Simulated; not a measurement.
## Rh with two functionals, uniaxial stress, 0.5 GPa compression along z

Base system: Rh in the fcc (Cu type) structure (space group Fm-3m, No. 225; a = 3.8320 Å; relaxed with 0.1 eV smearing). Axes: x, y, z lie along the cube axes.

(Cell as relaxed with PBE.)

Levels (PAW): PBE (420 eV, no spin-orbit coupling); PBEsol (420 eV, no spin-orbit coupling).

Each level relaxes its own structure.

```tsv
base	PBE	PBEsol
volume per atom	14.07 Å³	13.52 Å³
lattice parameter a	3.832 Å	3.782 Å
band gap	zero	zero
```

One thing is altered: uniaxial stress, 0.5 GPa compression along z, with the cell and atoms free to relax against it.

```json
[
 {"quantity": "strain response (xx, yy, zz)", "PBE": "(+0.05, +0.05, −0.17) %", "PBEsol": "(withheld)"},
 {"quantity": "shortest interatomic distance", "PBE": "2.708 Å", "PBEsol": "(withheld)"},
 {"quantity": "energy relative to the base (free energy F)", "PBE": "0.0 meV/atom", "PBEsol": "(withheld)"}
]
```

Task: Predict the PBEsol column.

Result: 
- strain response (xx, yy, zz), PBEsol: (+0.05, +0.05, −0.15) %
- shortest interatomic distance, PBEsol: 2.673 Å
- energy relative to the base (free energy F), PBEsol: 0.0 meV/atom

PBE's shortest interatomic distance lies 0.035 Å above PBEsol's (1.3 %); the two agree on the energy relative to the base. Neither level is exact; PBEsol is the comparison here, not a measurement.

Stability under load was not tested beyond the relaxation. The final runs are not spin-polarised.
